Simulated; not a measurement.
A calculation on C11b MoSi2 returned lattice constant a 3.202 Å, lattice parameter c 7.818 Å, equilibrium volume per atom 13.36 Å³/atom, formation enthalpy -0.472 eV/atom.

For reference: lattice constant a 3.205 Å (measured, temperature not stated, not corrected to a static lattice; as tabulated in Pavlosiuk et al. (2022), arXiv:2202.05362); lattice parameter c 7.845 Å (measured, temperature not stated, no zero-point or thermal correction; as tabulated in Pavlosiuk et al. (2022), arXiv:2202.05362); formation enthalpy -0.496 ± 0.02 eV/atom (measured, 298 K, copied from a table, unchecked, no zero-point or thermal correction; as tabulated in Wang et al. (2021), doi:10.1038/s41598-021-94550-5).

### Question
Which level of theory produced these numbers?
A. PBEsol
B. r²SCAN
C. revPBE
D. HSE06

### Answer
B, r²SCAN

The others give: HSE06 3.191 Å, 7.799 Å, 13.24 Å³/atom, -0.554 eV/atom; PBEsol 3.190 Å, 7.820 Å, 13.27 Å³/atom, -0.604 eV/atom; revPBE 3.227 Å, 7.896 Å, 13.71 Å³/atom, -0.472 eV/atom.

Unless a cell is named, each level is at its own relaxed cell (HSE06 13.24, PBEsol 13.27, r²SCAN 13.36, revPBE 13.71 Å³/atom).

Caveats: exact exchange on metals is sensitive to the k mesh and can open a false gap (HSE06); the run warned that the count of filled bands differs between k points (HSE06). The program's density-functional and Hartree–Fock values are scalar-relativistic unless marked +SOC, with PAW data made under PBE.
